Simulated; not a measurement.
## ZrSiO4 (space group I4_1/amd, No. 141)

```
CELL_PARAMETERS angstrom
     -3.31158     3.31158     2.99453
      3.31158    -3.31158     2.99453
      3.31158     3.31158    -2.99453
ATOMIC_POSITIONS crystal
  O  0.13685 0.32089 0.81595
  O  0.61315 0.92911 0.68405
  O  0.24506 0.92911 0.31595
  O  0.50494 0.32089 0.18405
  O  0.67911 0.86315 0.18405
  O  0.07089 0.75494 0.68405
  O  0.07089 0.38685 0.31595
  O  0.67911 0.49506 0.81595
  Si 0.50000 0.50000 0.00000
  Si 0.25000 0.75000 0.50000
  Zr 0.75000 0.25000 0.50000
  Zr 0.00000 0.00000 0.00000
```

Level of theory: r2SCAN, PAW, cutoff 500 eV, without spin-orbit coupling, earlier PAW set. k-mesh 6×6×6 (Γ-centred); smearing 0.05 eV (Fermi–Dirac).

```json
{
 "volume_per_atom": "10.95 Å³",
 "density": "4.63 g/cm³",
 "band_gap": "5.25 eV, indirect, Γ → P–N (33 % along)",
 "total_energy": "-1186.433 eV/atom (σ→0; compares only within this code and set-up)"
}
```

Whether these cells are dynamically stable was not tested.
